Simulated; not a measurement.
**CH3 on the 1x1 (0001) surface of hcp Ru, one in a 2x2 cell, started at the site 'hollow Ru-Ru-Ru'**

These are r2SCAN, at the PBE geometry (plane waves to 500 eV, PAW) values and carry that method's errors.

Model: 20-atom slab, 6.3 Å thick at the start under the adsorbate (thin: gaps and levels are the slab's own), 6x6x1 mesh, Fermi-Dirac 0.1 eV, dipole correction, single point; on the structure that PBE left under its start's symmetry; no spin, no spin-orbit, no U, no dispersion correction. At the end it is bonded to 3 Ru. In PBE it is, or lies within 0.03 eV of, the lowest of the starts that converged; the order may differ at this level.

```json
{
 "adsorption energy against CH4(g) − ½ H2(g) at the same level": "0.19 eV",
 "work_function_of_the_top_face": "3.73 eV",
 "change_of_the_work_function": "-1.27 eV",
 "change_of_the_step_from_the_bottom_to_the_top_vacuum_level_against_the_clean_slab": "-1.24 eV",
 "height of the binding atom over the mean of the host atoms within 0.3 Å of the top one": "1.718 Å",
 "nearest_host_atoms_of_the_binding_atom": "Ru at 2.30 Å, Ru at 2.30 Å, Ru at 2.30 Å",
 "cost": "about 2.2 core-minutes (a rough figure)"
}
```

A negative adsorption energy means that the adsorbate is more stable on the surface than in its reference.
